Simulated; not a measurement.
Cell and atoms of amorphous Si16O36 on diamond (111): The frame is taken from a snapshot of dynamics held at 300 K (mean kinetic temperature of the stretch 299 K), run with the CHGNet potential and a short-range wall. O atoms were pushed apart under 1.9 Å during the dynamics, to hinder bonds among them. The film was packed at a set density and make-up, and crystal atoms are held in the hot stages. The stretch lasted under a few ps.

```
CELL_PARAMETERS angstrom
      7.57640     0.00000     0.00000
      0.00000     8.74847     0.00000
      0.00000     0.00000    22.55478
ATOMIC_POSITIONS crystal
  C  0.16862 0.07277 0.01688
  C  0.00639 0.32405 0.02165
  C  0.17184 0.57373 0.01610
  C  0.99459 0.82441 0.01716
  C  0.50789 0.07704 0.01846
  C  0.33158 0.32216 0.01472
  C  0.50340 0.57962 0.01335
  C  0.33564 0.83817 0.00961
  C  0.83855 0.08212 0.01163
  C  0.67704 0.32331 0.01995
  C  0.82855 0.56456 0.01353
  C  0.66193 0.82500 0.01174
  C  0.00210 0.99131 0.03353
  C  0.16116 0.23793 0.03700
  C  0.00661 0.49077 0.03345
  C  0.16969 0.73743 0.03288
  C  0.33520 0.99785 0.03353
  C  0.49988 0.24074 0.03423
  C  0.33246 0.49334 0.03270
  C  0.50239 0.74795 0.03538
  C  0.66923 0.99292 0.03754
  C  0.83899 0.24522 0.04063
  C  0.66976 0.48881 0.03901
  C  0.83773 0.74163 0.03128
  C  0.99669 0.00321 0.10302
  C  0.16435 0.25236 0.10759
  C  0.99682 0.49799 0.10384
  C  0.16067 0.75135 0.10404
  C  0.33236 0.99928 0.10328
  C  0.49988 0.24620 0.10572
  C  0.33798 0.50184 0.10774
  C  0.49666 0.75268 0.10469
  C  0.66391 0.99686 0.10749
  C  0.83152 0.24768 0.10992
  C  0.66950 0.50035 0.10682
  C  0.83466 0.75252 0.10479
  C  0.00000 0.16667 0.12758
  C  0.16666 0.41667 0.12758
  C  0.00000 0.66666 0.12758
  C  0.16666 0.91666 0.12758
  C  0.33334 0.16667 0.12758
  C  0.50000 0.41667 0.12758
  C  0.33334 0.66666 0.12758
  C  0.50000 0.91666 0.12758
  C  0.66666 0.16667 0.12758
  C  0.83334 0.41667 0.12758
  C  0.66666 0.66666 0.12758
  C  0.83334 0.91666 0.12758
  C  0.00000 0.16667 0.19615
  C  0.16666 0.41667 0.19615
  C  0.00000 0.66666 0.19615
  C  0.16666 0.91666 0.19615
  C  0.33334 0.16667 0.19615
  C  0.50000 0.41667 0.19615
  C  0.33334 0.66666 0.19615
  C  0.50000 0.91666 0.19615
  C  0.66666 0.16667 0.19615
  C  0.83334 0.41667 0.19615
  C  0.66666 0.66666 0.19615
  C  0.83334 0.91666 0.19615
  C  0.16666 0.08333 0.21901
  C  0.00000 0.33334 0.21901
  C  0.16666 0.58334 0.21901
  C  0.00000 0.83333 0.21901
  C  0.50000 0.08333 0.21901
  C  0.33334 0.33334 0.21901
  C  0.50000 0.58334 0.21901
  C  0.33334 0.83333 0.21901
  C  0.83334 0.08333 0.21901
  C  0.66666 0.33334 0.21901
  C  0.83334 0.58334 0.21901
  C  0.66666 0.83333 0.21901
  C  0.16666 0.08333 0.28757
  C  0.00000 0.33334 0.28757
  C  0.16666 0.58334 0.28757
  C  0.00000 0.83333 0.28757
  C  0.50000 0.08333 0.28757
  C  0.33334 0.33334 0.28757
  C  0.50000 0.58334 0.28757
  C  0.33334 0.83333 0.28757
  C  0.83334 0.08333 0.28757
  C  0.66666 0.33334 0.28757
  C  0.83334 0.58334 0.28757
  C  0.66666 0.83333 0.28757
  C  0.99702 0.00214 0.30892
  C  0.17047 0.25226 0.30826
  C  0.99539 0.49592 0.30812
  C  0.16366 0.75223 0.31315
  C  0.32981 0.00013 0.31234
  C  0.49818 0.25123 0.31211
  C  0.33066 0.49830 0.31320
  C  0.49812 0.74665 0.30949
  C  0.65811 0.00761 0.31120
  C  0.83426 0.25376 0.31229
  C  0.66768 0.49993 0.30829
  C  0.83655 0.74444 0.30944
  C  0.99765 0.99384 0.37760
  C  0.16668 0.24961 0.37822
  C  0.00472 0.49552 0.38024
  C  0.16032 0.75315 0.37974
  C  0.33481 0.00539 0.38033
  C  0.50551 0.25022 0.38176
  C  0.32998 0.49253 0.38190
  C  0.50090 0.74637 0.37854
  C  0.66916 0.99918 0.38112
  C  0.84545 0.24860 0.37867
  C  0.66065 0.49796 0.38135
  C  0.83106 0.74610 0.37751
  C  0.00490 0.16256 0.39279
  C  0.15825 0.41058 0.39326
  C  0.99812 0.66209 0.39902
  C  0.16886 0.92579 0.40151
  C  0.33100 0.16533 0.40557
  C  0.49604 0.41288 0.39834
  C  0.32829 0.66728 0.40297
  C  0.50550 0.91417 0.40495
  C  0.67524 0.16580 0.40351
  C  0.82885 0.41765 0.40461
  C  0.66309 0.66756 0.39315
  C  0.83177 0.91052 0.39092
  Si 0.15185 0.78436 0.50622
  Si 0.46586 0.04049 0.83613
  Si 0.89608 0.54092 0.51453
  Si 0.59555 0.61982 0.93245
  Si 0.28489 0.54690 0.85304
  Si 0.19252 0.43880 0.71808
  Si 0.63679 0.07322 0.62794
  Si 0.82415 0.79157 0.58461
  Si 0.95445 0.16687 0.71326
  Si 0.37803 0.29258 0.93093
  Si 0.10889 0.63168 0.61411
  Si 0.77187 0.31433 0.93556
  Si 0.53225 0.09711 0.49479
  Si 0.18083 0.85576 0.88475
  Si 0.34228 0.13376 0.71280
  Si 0.86032 0.08588 0.84383
  O  0.32721 0.89510 0.83344
  O  0.21699 0.55860 0.66641
  O  0.88634 0.10439 0.77479
  O  0.26799 0.51114 0.78085
  O  0.43194 0.14238 0.77818
  O  0.23923 0.72830 0.56918
  O  0.57165 0.38444 0.92026
  O  0.56669 0.14900 0.56398
  O  0.96190 0.87185 0.53875
  O  0.13533 0.06428 0.71157
  O  0.23658 0.39680 0.89302
  O  0.31767 0.67018 0.46579
  O  0.65868 0.80098 0.95007
  O  0.03654 0.49094 0.56776
  O  0.01692 0.96549 0.87412
  O  0.67358 0.99757 0.84457
  O  0.94497 0.72241 0.64224
  O  0.80533 0.54547 0.94840
  O  0.47167 0.61942 0.87340
  O  0.83981 0.26255 0.86616
  O  0.73602 0.64101 0.54856
  O  0.83289 0.41611 0.46872
  O  0.67612 0.89795 0.61307
  O  0.31391 0.83799 0.94679
  O  0.34128 0.31857 0.69947
  O  0.40535 0.13853 0.89542
  O  0.50738 0.91975 0.47095
  O  0.16002 0.92465 0.46163
  O  0.46765 0.04565 0.66738
  O  0.00254 0.35101 0.72052
  O  0.99253 0.67077 0.46651
  O  0.81379 0.14470 0.65730
  O  0.12697 0.67505 0.87157
  O  0.34511 0.18528 0.46917
  O  0.81694 0.12224 0.95471
  O  0.70506 0.15921 0.46187
```

All values below come from PBE, scalar-relativistic without spin-orbit coupling (plane waves to 420 eV, PAW). Sampling: a 2×2×1 Γ-centred mesh; Fermi-Dirac width 0.05 eV; no spin polarisation.

**Question.** What static pressure (without the ions' kinetic part) does the frame have on this sampling and cutoff?

**Answer.** 2.07 GPa

**Question.** Which atoms bear the largest forces, and how large is the r.m.s. force component?

**Answer.** C93 (3.60 eV/Å along [0.65, -0.75, -0.13]), C8 (3.31 eV/Å along [-0.55, -0.83, -0.03]), C9 (3.28 eV/Å along [-0.48, 0.21, 0.85]), C112 (3.22 eV/Å along [-0.26, -0.96, -0.03]), C2 (3.16 eV/Å along [-0.88, 0.15, -0.44]), C117 (3.10 eV/Å along [0.37, -0.08, -0.93]), C110 (3.07 eV/Å along [0.91, 0.27, 0.31]), C99 (3.01 eV/Å along [-0.93, 0.26, -0.26]). The r.m.s. component is 0.98 eV/Å.
